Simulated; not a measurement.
# ZrO2: carrier doping

Take ZrO2 in the anatase structure (space group I4_1/amd, No. 141; a cell from a computed database, its experimental status unchecked) as the base.

ZrO₂ has the tetragonal space group I4₁/amd, origin choice 1 (No. 141), the anatase structure, Pearson symbol tI12. Conventional cell: a = b = 3.999 Å, c = 10.650 Å, α = β = γ = 90.00°. Zr on 4a sees 6 O at 2.065–2.145 Å. O on 8e is surrounded by 3 Zr at 2.065–2.145 Å. (Neighbours: up to the widest gap in distance over summed covalent radii, below 1.35, at either atom; cation-cation and far metal-metal contacts left out.)
(The calculation used a cell of 6 atoms; values per cell refer to that cell.)

Carriers are added at fixed cell with a uniform background, the atoms are relaxed at each doping, and the runs are not spin-polarised; the Fermi–Dirac width is that of 300 K.

The values are results of PBEsol (PAW, no SOC), not measurements.

Notes on the quantities. Fermi level from band edge: Fermi level relative to the doped band's edge (positive inside the band; to 0.05 eV).

```csv
variant,gap between the host's bands,gap character,Fermi level from band edge
undoped,3.90 eV,"indirect, M → Γ",–
electrons 2.0×10^21 cm⁻³,3.96 eV,"indirect, M → Γ",+0.60 eV
electrons 3.0×10^21 cm⁻³,3.98 eV,"indirect, M → Γ",+0.75 eV
electrons 5.0×10^21 cm⁻³,4.04 eV,"indirect, M → Γ",+0.95 eV
electrons 1.0×10^22 cm⁻³,4.16 eV,"indirect, M → Γ",+1.10 eV
holes 2.0×10^21 cm⁻³,3.98 eV,"indirect, M → Γ",+0.05 eV
holes 3.0×10^21 cm⁻³,4.02 eV,"indirect, M → Γ",+0.10 eV
holes 5.0×10^21 cm⁻³,4.10 eV,"indirect, M → Γ",+0.10 eV
holes 1.0×10^22 cm⁻³,4.29 eV,"indirect, Γ–X (86 % along) → Γ",+0.15 eV
```

Carriers are added with a uniform compensating background; total energy and stress of such cells depend on the potential's zero and are not compared; many-body gap narrowing is missing at this level. Stability against distortions was not tested, nor were magnetic states, which holes in flat O 2p bands can favour. This is not the structure that ZrO2 has at room temperature and ambient pressure.
